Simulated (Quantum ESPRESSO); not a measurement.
# Short convergence ladders for Ni (P6_3/mmc, 2 atoms in the cell)

```xyz
2
Lattice="2.4554 0.0000 0.0000 -1.2277 2.1264 0.0000 0.0000 0.0000 4.0850" Properties=species:S:1:pos:R:3 pbc="T T T"
Ni     0.0000     1.4176     1.0213
Ni     1.2277     0.7088     3.0638
```
Moments meant for the start (each program seeds them in its own way; μB, in the order of the atoms Ni Ni): 2.0 2.0.

Base method: LDA (PZ), PSlibrary PAW (LDA) pseudopotentials (plane waves; Quantum ESPRESSO).

Base settings: ecutwfc = 50 Ry; ecutrho = 300 Ry; occupations = smearing; smearing = gaussian; degauss = 0.0073499 Ry; nspin = 2; potentials = {Ni: Ni.pz-n-kjpaw_psl.1.0.0.UPF}; K_POINTS = automatic 8 8 4 0 0 0; conv_thr = 1e-10 Ry; mixing_beta = 0.3.

**Zone-centre phonons against the cutoff**

In this ladder: ph.x.tr2_ph = 1e-14; ph.x.fildyn = dyn.G; dynmat.x.fildyn = dyn.G; dynmat.x.asr = crystal. Moved along: ecutrho.

The mesh stays at the base's, so the ladder's end is converged at best in this setting alone.

Frequencies are those of the unrelaxed cell, without the LO-TO term of polar crystals.

Only quantities that move along the ladder and can be compared are tabulated.

These are the values that this program gave, and no reference: phonons of magnets with augmentation charges are unreliable in this version.

| ecutwfc | highest zone-centre frequency (cm⁻¹) |
|---|---|
| 25 Ry | 296.9 |
| 30 Ry | 282.9 |
| 35 Ry | 281.4 |
| 42 Ry | 278.5 |
| 50 Ry | 279.7 |
| 60 Ry | 280.0 |
| 75 Ry | 280.4 |

Coarsest ecutwfc that holds the highest zone-centre frequency within 5 cm⁻¹ of the last step, with all finer ones: 30 Ry; the step before is off by 17 cm⁻¹.

**Zone-centre phonons against the mesh**

In this ladder: ph.x.tr2_ph = 1e-14; ph.x.fildyn = dyn.G; dynmat.x.fildyn = dyn.G; dynmat.x.asr = crystal.

Frequencies are those of the unrelaxed cell, without the LO-TO term of polar crystals.

Only quantities that move along the ladder and can be compared are tabulated.

These are the values that this program gave, and no reference: phonons of magnets with augmentation charges are unreliable in this version.

| K_POINTS | highest zone-centre frequency (cm⁻¹) |
|---|---|
| automatic 4 4 2 0 0 0 | 288.3 |
| automatic 5 5 3 0 0 0 | 270.3 |
| automatic 6 6 4 0 0 0 | 262.5 |
| automatic 8 8 4 0 0 0 | 279.7 |
| automatic 10 10 5 0 0 0 | 273.2 |
| automatic 15 15 8 0 0 0 | 275.1 |

Coarsest K_POINTS that holds the highest zone-centre frequency within 10 cm⁻¹ of the last step, with all finer ones: automatic 8 8 4 0 0 0; the step before is off by 13 cm⁻¹.

**Zone-centre phonons against the SCF threshold**

In this ladder: ph.x.tr2_ph = 1e-14; ph.x.fildyn = dyn.G; dynmat.x.fildyn = dyn.G; dynmat.x.asr = crystal.

The mesh stays at the base's, so the ladder's end is converged at best in this setting alone.

Frequencies are those of the unrelaxed cell, without the LO-TO term of polar crystals.

Only quantities that move along the ladder and can be compared are tabulated.

These are the values that this program gave, and no reference: phonons of magnets with augmentation charges are unreliable in this version.

| conv_thr | highest zone-centre frequency (cm⁻¹) |
|---|---|
| 7.3e-05 Ry | 300.9 |
| 7.3e-07 Ry | 272.9 |
| 7.3e-09 Ry | 280.3 |
| 7.3e-11 Ry | 279.7 |
| 7.3e-13 Ry | 279.8 |

Coarsest conv_thr that holds the highest zone-centre frequency within 1 cm⁻¹ of the last step, with all finer ones: 7.3e-09 Ry; the step before is off by 6.8 cm⁻¹.

On the base run: this is hexagonal close-packed nickel, whereas the stable phase is face-centred cubic. The starting cell comes from a database of computed structures (which also holds hypothetical and non-ambient phases and stackings), without a prior relaxation at this level. Its lattice was rescaled by up to half a per cent. The magnetic order is the one reached from the typed start; others were not searched systematically. In the base run, with a pressure of about -13 GPa the cell is away from its equilibrium volume at this level. Without a gap this mesh is coarse (it stands for a supercell whose shortest vector is 16 Å).
